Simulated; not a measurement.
**Several settings converged on a (001) slab of CaSi2 (cut from a parent of space group no. 164; 6 atoms in the cell)**

```
CELL_PARAMETERS angstrom
      3.86497     0.00000     0.00000
     -1.93248     3.34716     0.00000
      0.00000     0.00000    22.96060
ATOMIC_POSITIONS crystal
  Ca 0.00000 0.00000 0.39345
  Si 0.66667 0.33333 0.30487
  Si 0.33333 0.66667 0.48202
  Ca 0.00000 0.00000 0.60656
  Si 0.66667 0.33333 0.51798
  Si 0.33333 0.66667 0.69513
```

Base method: LDA (PW92), default PAW files made with PBE (plane waves).

Base settings: basis.ecutwfc = 420 eV; kpoints.mp_grid.grid = 9 9 1; hamiltonian.xc = lda; hamiltonian.pseudopotentials = {kind: paw} (the program's default PAW files); scf.occupations.method = gaussian; scf.occupations.width = 0.1 eV.

The count of work is k-points × plane waves × bands × iterations; it is no time. Core times come from one kind of shared machine, to one figure; runs under 30 s give none.

**The vacuum**

The mesh stays at the base's, so the ladder's end is converged at best in this setting alone.

Only quantities that move along the ladder and can be compared are tabulated.

```tsv
vacuum between outermost atoms (Å)	free energy less the last step's (meV/atom)	largest difference of a force vector from the last step's (eV/Å)	count of work / last
3.0	-125.49	1.109	0.30
4.0	-26.74	0.281	0.34
5.0	-3.65	0.035	0.36
6.0	0.07	0.009	0.39
7.0	0.26	0.004	0.41
8.0	0.13	0.002	0.43
10.0	0.01	0.000	0.49
12.0	0.00	0.000	0.54
14.0	0.00	0.000	0.59
17.0	0.00	0.000	0.67
20.0	0.00	0.000	0.74
25.0	0.00	0.000	0.87
30.0	0.00	0.000	1.0
```

Smallest vacuum between outermost atoms (Å) that holds the forces within 0.01 eV/Å of the last step, with all finer ones: 6.0, at 0.39 of the last step's count of work; the step before is off by 0.035 eV/Å.

Smallest vacuum between outermost atoms (Å) that holds the free energy within 0.5 meV/atom of the last step, with all finer ones: 6.0, at 0.39 of the last step's count of work; the step before is off by 3.7 meV/atom.

**The plane-wave cutoff**

The mesh stays at the base's, so the ladder's end is converged at best in this setting alone.

Only quantities that move along the ladder and can be compared are tabulated.

```tsv
basis.ecutwfc	free energy less the last step's (meV/atom)	largest difference of a force vector from the last step's (eV/Å)	count of work / last
210 eV	433.59	0.093	0.13
250 eV	111.50	0.025	0.16
295 eV	26.67	0.007	0.21
355 eV	3.70	0.003	0.27
420 eV	0.49	0.000	0.36
505 eV	0.24	0.000	0.46
630 eV	0.05	0.000	0.65
840 eV	0.00	0.000	1.0
```

Coarsest basis.ecutwfc that holds the free energy within 1 meV/atom of the last step, with all finer ones: 420 eV, at 0.36 of the last step's count of work; the step before is off by 3.7 meV/atom.

Coarsest basis.ecutwfc that holds the forces within 0.02 eV/Å of the last step, with all finer ones: 295 eV, at 0.21 of the last step's count of work; the step before is off by 0.025 eV/Å.

**The depth of the relaxed slab**

On a (001) slab of CaSi2 (cut from a parent of space group no. 164; 3 atoms in the cell), and deeper slabs.

In this ladder: relax = atoms; relax.f_tol = 0.02 eV/Å.

Surface energy = (E_slab − N e_bulk)/2A, with e_bulk from the bulk crystal on its finest mesh (460 k-points); errors per atom of slab and bulk, whose meshes differ, grow with N.

The mesh stays at the base's, so the ladder's end is converged at best in this setting alone.

Only quantities that move along the ladder and can be compared are tabulated.

| atoms | surface energy (J/m²) | relaxation steps | core time / last (rough) |
|---|---|---|---|
| 3 | 3.290 | 3 | – |
| 9 | 3.335 | 5 | 0.3 |
| 12 | 3.316 | 5 | 0.7 |
| 15 | 3.306 | 6 | 1 |

Smallest size that holds the surface energy within 0.02 J/m²: not settled: the last two steps still differ by 0.010 J/m², about half the tolerance, so the ladder does not show it.

On the base run: the starting cell comes from a database of computed structures (which also holds hypothetical and non-ambient phases and stackings), without a prior relaxation at this level. The slab is cut from that crystal, and its faces are unrelaxed. The cut splits the buckled silicon double layer and breaks its Si–Si bonds, so both faces end in a single plane of Si; a cut between Ca and Si would have another surface energy. Its lattice was rescaled by up to half a per cent. Spin polarisation is off, though cut faces can carry moments; the slab shows no gap.

Keys are those of the program.
